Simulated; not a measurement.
Reference: Si (Fd-3m), r2SCAN with spin-orbit coupling, rigid bands (plane waves, PAW); axes and stresses refer to this cell.

```
Si
1.0
    0.00000     2.72212     2.72212
    2.72212     0.00000     2.72212
    2.72212     2.72212     0.00000
Si
2
Direct
  0.25000   0.25000   0.25000
  0.00000   0.00000   0.00000
```

- Seebeck coefficient, p-type 1e19 cm⁻³: 311 μV/K
- band gap: 0.76 eV
- Seebeck coefficient, n-type 1e19 cm⁻³: -308 μV/K

**Question.** Change: biaxial stress xx = yy = -1 GPa (compression positive). What happens to Seebeck coefficient, p-type 1e19 cm⁻³, band gap, Seebeck coefficient, n-type 1e19 cm⁻³?

**Answer.** Seebeck coefficient, p-type 1e19 cm⁻³ shrinks to 282 μV/K; band gap falls to 0.67 eV; Seebeck coefficient, n-type 1e19 cm⁻³ shrinks in size to -258 μV/K.

**Question.** Change: biaxial stress xx = yy = 2 GPa (compression positive). What happens to Seebeck coefficient, p-type 1e19 cm⁻³, band gap, Seebeck coefficient, n-type 1e19 cm⁻³?

**Answer.** Seebeck coefficient, p-type 1e19 cm⁻³ decreases to 265 μV/K; band gap drops to 0.63 eV; Seebeck coefficient, n-type 1e19 cm⁻³ shrinks in size to -275 μV/K.

**Question.** Change: hydrostatic pressure 5 GPa. What happens to Seebeck coefficient, p-type 1e19 cm⁻³, band gap, Seebeck coefficient, n-type 1e19 cm⁻³?

**Answer.** Seebeck coefficient, p-type 1e19 cm⁻³ moves little, to 312 μV/K; band gap decreases to 0.67 eV; Seebeck coefficient, n-type 1e19 cm⁻³ moves little, to -307 μV/K.

**Question.** Change: uniaxial stress along [111] of -2 GPa (compression positive). What happens to Seebeck coefficient, p-type 1e19 cm⁻³, band gap, Seebeck coefficient, n-type 1e19 cm⁻³?

**Answer.** Seebeck coefficient, p-type 1e19 cm⁻³ drops to 280 μV/K; band gap decreases to 0.72 eV; Seebeck coefficient, n-type 1e19 cm⁻³ moves little, to -315 μV/K.

**Question.** Change: uniaxial stress zz = -1 GPa (compression positive). What happens to Seebeck coefficient, p-type 1e19 cm⁻³, band gap, Seebeck coefficient, n-type 1e19 cm⁻³?

**Answer.** Seebeck coefficient, p-type 1e19 cm⁻³ drops to 289 μV/K; band gap shrinks to 0.71 eV; Seebeck coefficient, n-type 1e19 cm⁻³ falls in size to -282 μV/K.

**Question.** Change: uniaxial stress zz = -2 GPa (compression positive). What happens to Seebeck coefficient, p-type 1e19 cm⁻³, band gap, Seebeck coefficient, n-type 1e19 cm⁻³?

**Answer.** Seebeck coefficient, p-type 1e19 cm⁻³ falls to 265 μV/K; band gap falls to 0.67 eV; Seebeck coefficient, n-type 1e19 cm⁻³ decreases in size to -275 μV/K.

Seebeck coefficients are means over the x, y and z directions, which can differ strongly under uniaxial or biaxial stress. They are for the stated density at 300 K, with one relaxation time for all states and whether or not that doping can be reached. Stresses and pressures are the targets of the relaxation.  The structure type is held under load, also where the real crystal would transform.
